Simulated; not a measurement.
Subject: the formation energy of V_Ru in Ru (hcp, P6₃/mmc). Reaction: 35 Ru (hcp) → cell A.

Cell A: a supercell of 36 sites of Ru (hcp, P6₃/mmc) with one empty Ru site amid 12 Ru; spin state with PBE: run without spin, k-point mesh 5×5×4.
```
CELL_PARAMETERS angstrom
      8.16539     0.00000     0.00000
     -4.08269     7.07143     0.00000
      0.00000     0.00000     8.58774
ATOMIC_POSITIONS crystal
  Ru 0.10910 0.21820 0.24869
  Ru 0.00000 0.00000 0.50000
  Ru 0.10910 0.21820 0.75131
  Ru 0.99977 0.33536 0.00000
  Ru 0.11146 0.55573 0.25019
  Ru 0.00110 0.33265 0.50000
  Ru 0.11146 0.55573 0.74981
  Ru 0.99977 0.66441 0.00000
  Ru 0.10910 0.89090 0.24869
  Ru 0.00110 0.66845 0.50000
  Ru 0.10910 0.89090 0.75131
  Ru 0.33559 0.00023 0.00000
  Ru 0.44357 0.22178 0.25110
  Ru 0.33155 0.99890 0.50000
  Ru 0.44357 0.22178 0.74890
  Ru 0.33559 0.33536 0.00000
  Ru 0.44427 0.55573 0.25019
  Ru 0.33155 0.33265 0.50000
  Ru 0.44427 0.55573 0.74981
  Ru 0.33333 0.66667 0.00000
  Ru 0.44427 0.88854 0.25019
  Ru 0.33333 0.66667 0.50000
  Ru 0.44427 0.88854 0.74981
  Ru 0.66464 0.00023 0.00000
  Ru 0.77822 0.22178 0.25110
  Ru 0.66735 0.99890 0.50000
  Ru 0.77822 0.22178 0.74890
  Ru 0.66667 0.33333 0.00000
  Ru 0.77822 0.55643 0.25110
  Ru 0.66667 0.33333 0.50000
  Ru 0.77822 0.55643 0.74890
  Ru 0.66464 0.66441 0.00000
  Ru 0.78180 0.89090 0.24869
  Ru 0.66735 0.66845 0.50000
  Ru 0.78180 0.89090 0.75131
```

Reference: Ru (hcp, P6₃/mmc), 36 atoms in the cell, the relaxed perfect crystal repeated, atoms not moved again; spin state with PBE: run without spin, k-point mesh 5×5×4 on the run's own vectors.

Plane-wave PAW calculations with the program, its PAW set soft_1, cutoff 500 eV. The structures are at rest with PBE, within the held lattices; other levels are single points on them. Neutral cells; Fermi-Dirac smearing of at most 0.10 eV in the solids, energies taken to zero width. The lattices are those relaxed with PBE, so at other levels the solids can be strained. Larger cells are relaxed from a start prepared with the learned potential CHGNet, on a coarser mesh till forces fall under 0.03 eV/Å, which some starts already meet. A dispersion term (D3(BJ), or D4 for r2SCAN) was computed beside these levels and is taken off wherever the name lacks it. Space groups of crystals are read within 0.01 Å. Nuclei at rest; no vibrational terms. Cells are local rest points, mostly with their start's symmetry. Values are for these cell sizes. Mesh and cell size may move defect energies by 0.1 eV or more. Cell A has symmetry P-6m2 within 0.02 Å and got no random move, so less symmetric positions, which may lie lower, weren't tried.

### Question
Predict the value from r2SCAN.

### Answer
2.97 eV, for 35 Ru (hcp) → cell A.
